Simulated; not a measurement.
The reference is Mg$_{2}$Ge in the anti-fluorite structure (space group Fm-3m, No. 225).

```
CELL_PARAMETERS angstrom
      0.00000     3.21059     3.21059
      3.21059     0.00000     3.21059
      3.21059     3.21059     0.00000
ATOMIC_POSITIONS crystal
  Ge 0.00000 0.00000 0.00000
  Mg 0.25000 0.25000 0.25000
  Mg 0.75000 0.75000 0.75000
```

Cartesian axes are those of the cell as printed.

The values are results of DFT with PBE, PAW potentials and a 420 eV plane-wave cutoff, no SOC, not measurements.

Base values:

| Quantity | Result |
|---|---|
| Band gap | 0.17 eV |
| Shortest interatomic distance | 2.780 Å |

Perturbation: a free-standing slab of 4 layers (12 atoms, 3 a layer) is cut normal to [111], with 15 Å of vacuum and the in-plane cell held at bulk.

Task: Predict the new band gap, shortest interatomic distance, gap character and excess energy per area of both faces.

Result: The band gap rises by 0.267 eV to 0.43 eV; the shortest interatomic distance shrinks by 0.0775 Å (2.780 Å → 2.703 Å); the gap character comes out as indirect, Γ → M; the excess energy per area of both faces (slab less bulk energy over the cell's area: twice a surface energy) comes out as 1.12 J/m².

The excess energy carries the mismatch between the slab's and the bulk's meshes. No phonon test of stability was made. A zero or small gap of Mg2Ge can be the functional's error rather than a property of the material. Labels are those of the standard path for the cell's own space group.
